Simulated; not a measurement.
Fe₃PtN in the anti-perovskite structure (space group Pm-3m, No. 221; ferromagnetic; a cell from a computed database, its experimental status unchecked)

```
Fe3PtN
1.0
    3.79616     0.00000     0.00000
    0.00000     3.79616     0.00000
    0.00000     0.00000     3.79616
Fe Pt N
3 1 1
Direct
  0.00000   0.50000   0.50000
  0.50000   0.00000   0.50000
  0.50000   0.50000   0.00000
  0.00000   0.00000   0.00000
  0.50000   0.50000   0.50000
```

Method: PBEsol, no spin-orbit coupling. Γ-centred 12×12×12 mesh, Fermi–Dirac width 0.05 eV.

```yaml
volume_per_atom: 10.94 Å³
density: 11.43 g/cm³
band_gap: zero
magnetic_state: ferromagnetic
total_energy: -5222.004 eV/atom (σ→0; compares only within this code and set-up)
```

The magnetic state is the one reached from the starting moments; the real material's order can differ, and small cells can't hold many antiferromagnetic ones. Whether these cells are dynamically stable was not tested.
